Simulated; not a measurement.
## (BeS)14/(BeSe)4 zinc blende (001) superlattice on BeS

A (001) superlattice of 14 double layers of BeS and 4 of BeSe (both in the zinc blende type), in-plane lattice that of BeS; the cell holds Be18S14Se4. Offsets are the edge of BeSe less that of BeS.

Levels used, each named beside its values: PBE (plane waves to 420 eV, PAW); HSE06 (plane waves to 420 eV, PAW). Geometries and values that name no level are of the first. Scalar-relativistic, without spin–orbit coupling; PBE gaps are too small against experiment. Its k-point mesh 7×7×1, Fermi–Dirac width 0.01 eV. HSE06 ran on meshes of its own (6×6×4); its edges and gaps are taken over the mesh and over extra points off it, mostly where PBE has its edges.

```
Property                                                                                Result
-----------------------------------------------------------------------  ---------------------
period                                                                                 44.93 Å
in-plane lattice vector                                                                3.448 Å
strain of bulk BeSe held on this lattice, in plane and along the normal  -5.83 %, then +4.30 %
PBE gap of the superlattice over the mesh and listed points off it                     2.37 eV
valence offset, BeSe less BeS (PBE)                                                   +1.05 eV
conduction offset, BeSe less BeS (PBE)                                                -0.06 eV
valence offset, BeSe less BeS (HSE06 edges on the PBE line-up)                        +1.15 eV
conduction offset, BeSe less BeS (HSE06 edges on the PBE line-up)                     -0.11 eV
alignment (HSE06 edges on the PBE line-up)                                 type I (straddling)
```

```yaml
crystal:
  lattice:
    - [3.44791, 0.00000, 0.00000]
    - [0.00000, 3.44791, 0.00000]
    - [0.00000, 0.00000, 44.93060]
  atoms:
    - { symbol: Be, position: [0.00000, 0.00000, 0.00007] }
    - { symbol: S, position: [0.50000, 0.00000, 0.02703] }
    - { symbol: Be, position: [0.50000, 0.50000, 0.05421] }
    - { symbol: S, position: [0.00000, 0.50000, 0.08133] }
    - { symbol: Be, position: [0.00000, 0.00000, 0.10846] }
    - { symbol: S, position: [0.50000, 0.00000, 0.13559] }
    - { symbol: Be, position: [0.50000, 0.50000, 0.16272] }
    - { symbol: S, position: [0.00000, 0.50000, 0.18985] }
    - { symbol: Be, position: [0.00000, 0.00000, 0.21698] }
    - { symbol: S, position: [0.50000, 0.00000, 0.24411] }
    - { symbol: Be, position: [0.50000, 0.50000, 0.27124] }
    - { symbol: S, position: [0.00000, 0.50000, 0.29837] }
    - { symbol: Be, position: [0.00000, 0.00000, 0.32550] }
    - { symbol: S, position: [0.50000, 0.00000, 0.35263] }
    - { symbol: Be, position: [0.50000, 0.50000, 0.37976] }
    - { symbol: S, position: [0.00000, 0.50000, 0.40689] }
    - { symbol: Be, position: [0.00000, 0.00000, 0.43402] }
    - { symbol: S, position: [0.50000, 0.00000, 0.46115] }
    - { symbol: Be, position: [0.50000, 0.50000, 0.48828] }
    - { symbol: S, position: [0.00000, 0.50000, 0.51541] }
    - { symbol: Be, position: [0.00000, 0.00000, 0.54254] }
    - { symbol: S, position: [0.50000, 0.00000, 0.56967] }
    - { symbol: Be, position: [0.50000, 0.50000, 0.59680] }
    - { symbol: S, position: [0.00000, 0.50000, 0.62393] }
    - { symbol: Be, position: [0.00000, 0.00000, 0.65106] }
    - { symbol: S, position: [0.50000, 0.00000, 0.67819] }
    - { symbol: Be, position: [0.50000, 0.50000, 0.70531] }
    - { symbol: S, position: [0.00000, 0.50000, 0.73248] }
    - { symbol: Be, position: [0.00000, 0.00000, 0.75944] }
    - { symbol: Se, position: [0.50000, 0.00000, 0.78965] }
    - { symbol: Be, position: [0.50000, 0.50000, 0.81965] }
    - { symbol: Se, position: [0.00000, 0.50000, 0.84971] }
    - { symbol: Be, position: [0.00000, 0.00000, 0.87976] }
    - { symbol: Se, position: [0.50000, 0.00000, 0.90980] }
    - { symbol: Be, position: [0.50000, 0.50000, 0.93986] }
    - { symbol: Se, position: [0.00000, 0.50000, 0.96986] }
```
